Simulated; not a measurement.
Starting structure for a constructed model of the (110) surface of bcc Mo, a layer of Rh in place of the third plane (bottom of the slab: a bare face, its two planes held).

```yaml
crystal:
  lattice:
    - [2.73735, 0.00000, 0.00000]
    - [-0.91245, 2.58080, 0.00000]
    - [0.00000, 0.00000, 27.50000]
  atoms:
    - { symbol: Mo, position: [0.50000, 0.50000, 0.29943] }
    - { symbol: Mo, position: [0.00000, 0.00000, 0.38071] }
    - { symbol: Mo, position: [0.50000, 0.50000, 0.46198] }
    - { symbol: Rh, position: [0.00000, 0.00000, 0.54064] }
    - { symbol: Mo, position: [0.50000, 0.50000, 0.61929] }
    - { symbol: Mo, position: [0.00000, 0.00000, 0.70057] }
```

Method: PBE (plane waves to 420 eV, PAW).

Set-up: 6 atoms, 11.0 Å thick at the start with caps and adatoms (thin: gaps and levels are the slab's own); mesh 14x14x1; 0.1 eV smearing; dipole correction on; 2 atoms held, the rest relaxed; start symmetry kept, larger cells not searched; no spin, no spin-orbit, no U. Held atoms (counted from 1): 1, 2.

Problem. Which atoms move most when this structure relaxes, how far, and what energy is gained?

Solution. the energy falls by 0.058 eV. In PBE it is, or lies within 0.01 eV a 1x1 cell of, the lowest of the 2 structures of its composition computed so far; larger cells were not tried. Moves over a fifth of the largest (Å, atoms counted from 1):

```csv
atom,Δx,Δy,Δz
Mo6,0.00,0.00,-0.17
Rh4,0.00,0.00,-0.04
Mo5,0.00,0.00,-0.04
```

Path of the relaxation:

```csv
step,E − E_final (eV),largest force component (eV/Å)
1,0.058,0.776
2,0.033,0.687
3,0.003,0.101
4,0.000,0.028
5,0.000,0.006
```
